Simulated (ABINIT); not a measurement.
Worked example: relaxation of the atoms of LaC2 (Immm, lowered to Imm2 at the start by moving one atom; 3 atoms in the cell) in ABINIT.

Computed with LDA (PW92), PAW (JTH v2.0 LDA PAW) (plane waves; ABINIT).

This input was run:

```
# LaC2, JTH v2.0 LDA PAW
pp_dirpath "./"
pseudos "La.LDA_PW-JTH.xml, C.LDA_PW-JTH.xml"
acell 3*1.0 Angstrom
rprim
        -2.0051020000    2.4423500000    2.7287270000
         2.0051020000   -2.4423500000    2.7287270000
         2.0051020000    2.4423500000   -2.7287270000
natom 3
ntypat 2
znucl 57 6
typat 1 2 2
xred
         0.0274850000    0.0274850000    0.0000000000
         0.6332200000    0.5000000000    0.1332200000
         0.3667800000    0.5000000000    0.8667800000
ecut 26 Ha
pawecutdg 52 Ha
pawovlp -1
pawxcdev 0
occopt 7
tsmear 0.1 eV
nband 15
kptopt 1
ngkpt 5 5 5
nshiftk 1
shiftk 0 0 0
nstep 80
tolvrs 1.0e-12
ionmov 22
ntime 40
tolmxf 3.89e-05
prtwf 0
prtden 0
enunit 1
```

Output, abridged:

```
--- !BeginCycle
solver: {iscf: 17, nstep: 80, nline: 4, wfoptalg: 10, }
tolerances: {tolvrs: 1.00E-12, }
...

     iter   Etot(hartree)      deltaE(h)  residm     nres2
 ETOT  1  -43.586538258777    -4.359E+01 3.289E-01 2.746E+01
 ETOT  2  -43.712754556021    -1.262E-01 5.373E-03 2.328E+00
 ETOT  3  -43.710531224619     2.223E-03 5.028E-03 3.199E-01
 ETOT  4  -43.710150253409     3.810E-04 2.263E-03 1.344E-02
 ETOT  5  -43.710151356999    -1.104E-06 9.631E-04 9.547E-04
   [... 5 lines left out ...]
 ETOT 11  -43.710151716840     4.974E-13 1.122E-04 1.298E-10
 ETOT 12  -43.710151716840    -1.492E-13 1.070E-04 1.674E-11
 ETOT 13  -43.710151716840     2.629E-13 1.271E-04 1.912E-12
 ETOT 14  -43.710151716840    -3.126E-13 9.081E-05 1.453E-13
 At SCF step   14       nres2   =  1.45E-13 < tolvrs=  1.00E-12 =>converged.

 Cartesian components of stress tensor (hartree/bohr^3)
  sigma(1 1)=  1.64383735E-04  sigma(3 2)=  0.00000000E+00
  sigma(2 2)=  2.85384979E-04  sigma(3 1)=  0.00000000E+00
  sigma(3 3)=  1.44382229E-04  sigma(2 1)=  0.00000000E+00

 ----iterations are completed or convergence reached----

 reduced coordinates (array xred) for    3 atoms
       0.009161651803      0.009161651803      0.000000000000
       0.641109841459      0.509161674099      0.131948167360
       0.377213506739      0.509161674099      0.868051832640
 cartesian forces (eV/Angstrom) at end:
    1      0.00000000000000     0.00000000000000     0.00002129539237
    2     -0.00000000000000     0.00003244059682    -0.00001064769619
   [... lines left out ...]
 Fermi (or HOMO) energy (eV) =   4.42489   Average Vxc (eV)= -10.53541
total_energy        : -4.37130389336301E+01
   [... lines left out ...]
     2        0.007889841459      0.009161674099     -0.001271832640
     3        0.010433506739      0.009161674099      0.001271832640

-Cartesian components of stress tensor (GPa)         [Pressure= -5.7197E+00 GPa]
- sigma(1 1)=  4.93556235E+00  sigma(3 2)=  0.00000000E+00
- sigma(2 2)=  5.95729125E+00  sigma(3 1)=  0.00000000E+00
- sigma(3 3)=  6.26609709E+00  sigma(2 1)=  0.00000000E+00

 Calculation completed.
```

The run converged. 

Summary of the result:
| Property | Value |
|---|---|
| Free energy E − TS | -1189.49 eV |
| Fermi level (on the code's own zero) | 4.42 eV |
| Pressure | -5.72 GPa |
| Relaxation steps | 6 |

The starting cell comes from a database of computed structures (which also holds hypothetical and non-ambient phases and stackings), without a prior relaxation at this level. Its lattice was rescaled by up to half a per cent. For this run, on top of that: one atom moved by 0.15 angstrom. The atoms relax back to the Immm arrangement, in a cell held fixed. The relaxation can't break the symmetry elements of its start, so its end need not be a minimum.

Cost on one core of a shared machine: roughly 3 min.
